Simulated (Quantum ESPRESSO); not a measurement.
A working Quantum ESPRESSO input for AlN (P6_3mc, 12 atoms in the cell) (DFT, PBE, plane waves, GBRV 1.5 ultrasoft (PBE) pseudopotentials):

```fortran
&control
  calculation = 'scf',
  prefix = 'run',
  outdir = './tmp/',
  pseudo_dir = './',
  tprnfor = .true.,
  tstress = .true.,
/
&system
  ibrav = 4,
  celldm(1) = 5.807040113,
  celldm(3) = 4.90695776144,
  nat = 12,
  ntyp = 2,
  ecutwfc = 40,
  ecutrho = 200,
  occupations = 'smearing',
  smearing = 'methfessel-paxton',
  degauss = 0.0036749,
/
&electrons
  conv_thr = 1.0d-9,
  mixing_beta = 0.4,
/
ATOMIC_SPECIES
Al    26.9815  al_pbe_v1.uspp.F.UPF
N     14.0070  n_pbe_v1.2.uspp.F.UPF
ATOMIC_POSITIONS crystal
Al    0.000000000    0.000000000    0.000000000
Al    0.000000000    0.000000000    0.500000000
Al    0.666666667    0.333333333    0.833250000
Al    0.333333333    0.666666667    0.333250000
Al    0.666666667    0.333333333    0.166500000
Al    0.333333333    0.666666667    0.666500000
N     0.000000000    0.000000000    0.874600000
N     0.000000000    0.000000000    0.374600000
N     0.666666667    0.333333333    0.707850000
N     0.333333333    0.666666667    0.207850000
N     0.666666667    0.333333333    0.041500000
N     0.333333333    0.666666667    0.541500000
K_POINTS automatic
12 12 3  0 0 0
```

The run converged in 12 iterations: free energy E − TS -2207.9630 eV; top of the valence band (on the code's own zero) 7.13 eV; gap on the k-point mesh 3.84 eV; pressure 8.25 GPa; largest force (vector length) 0.174 eV/Å. Each of these slips is then made, one at a time:

(1)
```diff
-  calculation = 'scf',
+  calculation = 'single-point',
```

(2)
```diff
-  ecutwfc = 40,
-  ecutrho = 200,
+  ecutwfc = 8,
+  ecutrho = 40,
```

### Question
What happens in each case?

### Answer

(1) A value that the program does not know. The program stopped before any SCF iteration.
```
Error in routine  control_checkin (1):
calculation "single-point" not allowed
```

(2) A basis or grid far too coarse for these potentials. The run converged in 12 iterations without an error; against the sound input the free energy goes up by 11.9 eV/atom, the pressure goes from 8.25 to -129.1 GPa, the largest force moves little (0.174 to 0.172 eV/Å) and the gap on the mesh goes from 3.844 to 1.515 eV.

The starting cell was generated: these elements placed on a structure prototype, without a prior relaxation; it need not be a known phase or ordering of this composition. Its lattice was rescaled by a random factor within 2.5 % of one. In the base run, with a pressure of about 8 GPa the cell is away from its equilibrium volume at this level.

Left out of this page: 3 runs of the series outside the window shown, repeating another row's setting, or not comparable.
